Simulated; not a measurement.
Band offset of Si/Si0.75Ge0.25 (001) on Si by the potential line-up, from a (001) superlattice of 6 double layers of Si and 6 of Si0.75Ge0.25 (both in the zinc blende type), in-plane lattice that of Si; the cell holds Si84Ge12 (the alloy is one fixed pattern in a 16-atom cell, repeated, and so ordered). Offsets are the edge of Si0.75Ge0.25 less that of Si.

Values marked by level come from PBE (plane waves to 420 eV, PAW); HSE06 (plane waves to 420 eV, PAW). Geometries and values that name no level are of the first. Spin–orbit coupling is left out; PBE gaps are too small against experiment. Its k-point mesh 4×4×1, Fermi–Dirac width 0.01 eV. HSE06 ran on meshes of its own (5×5×4 for Si, 2×2×3 for the alloy). Si's conduction edge is taken at extra points off the mesh too; the alloy's is the lowest level on its coarse mesh.

```tsv
quantity (eV)	Si	Si0.75Ge0.25
valence edge over the bulk's mean potential (HSE06)	4.333	4.271
conduction edge over the same (HSE06)	5.494	5.224
```

In the superlattice the mean electrostatic potential energy in Si0.75Ge0.25 lies +0.254 eV against that in Si (PBE).

### Question
Work out the offsets.

### Answer
Valence: 4.271 − (4.333) + (+0.254) = +0.192 eV. Conduction: 5.224 − (5.494) + (+0.254) = -0.016 eV. The conduction offset is only an upper bound: the alloy's conduction edge is the lowest level on the coarse 2×2×3 mesh, and the true minimum can lie lower by more than this offset, which would make it more negative.
